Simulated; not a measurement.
```xyz
40
Lattice="4.2063 0.0000 0.0000 0.0000 4.2063 0.0000 0.0000 0.0000 32.9333" Properties=species:S:1:pos:R:3 pbc="T T T"
Ba     0.0000     0.0000     2.1057
O      2.1032     2.1032     2.1552
Hf     2.1032     2.1032     4.2446
O      2.1032     0.0000     4.2693
O      0.0000     2.1032     4.2693
Ba     0.0000     0.0000     6.3435
O      2.1032     2.1032     6.3571
Hf     2.1032     2.1032     8.4574
O      2.1032     0.0000     8.4574
O      0.0000     2.1032     8.4574
Ba     0.0000     0.0000    10.5714
O      2.1032     2.1032    10.5578
Hf     2.1032     2.1032    12.6703
O      2.1032     0.0000    12.6456
O      0.0000     2.1032    12.6456
Ba     0.0000     0.0000    14.8092
O      2.1032     2.1032    14.7597
Hf     2.1032     2.1032    16.8660
O      2.1032     0.0000    16.7916
O      0.0000     2.1032    16.7916
K      0.0000     0.0000    18.9363
O      2.1032     2.1032    19.0111
Nb     2.1032     2.1032    20.9119
O      2.1032     0.0000    20.9655
O      0.0000     2.1032    20.9655
K      0.0000     0.0000    22.9309
O      2.1032     2.1032    22.9586
Nb     2.1032     2.1032    24.9241
O      2.1032     0.0000    24.9241
O      0.0000     2.1032    24.9241
K      0.0000     0.0000    26.9172
O      2.1032     2.1032    26.8896
Nb     2.1032     2.1032    28.9363
O      2.1032     0.0000    28.8827
O      0.0000     2.1032    28.8827
K      0.0000     0.0000    30.9119
O      2.1032     2.1032    30.8371
Hf     2.1032     2.1032     0.0489
O      2.1032     0.0000     0.1232
O      0.0000     2.1032     0.1232
```

Calculation: PBE (plane waves to 420 eV, PAW). Spin–orbit coupling is left out; the runs are not spin-polarised. Its k-point mesh 9×9×1, Fermi–Dirac width 0.05 eV.

Problem. This cell holds two materials in layers. Name them, and give its gap.

Solution. A (001) superlattice of 4 unit cells of BaHfO3 and 4 of KNbO3 (both in the cubic perovskite type), in-plane lattice that of BaHfO3; the last plane of KNbO3 is replaced by that of BaHfO3, so both interfaces are alike, but Hf brings one valence electron fewer than Nb, which leaves the cell one electron short of filled bands and so makes it metallic; the cell holds Ba4O24Hf5K4Nb3 (KNbO3 held in this type, which need not be the stable form; untilted and non-polar, as the cell's symmetry holds it, where a distortion can lie lower).
```
Property                                                                                                                                                                                Value
------------------------------------------------------------------------  -------------------------------------------------------------------------------------------------------------------
strain of bulk KNbO3 held on this lattice, in plane and along the normal                                                                                                +4.47 %, then -1.52 %
PBE gap of the superlattice by band count                                                                                           none or nearly none, so that it is metallic at this level
band offsets                                                              not given, since the middle of a layer isn't like its bulk (the averaged potential bends, or planes rumple or pair)
```
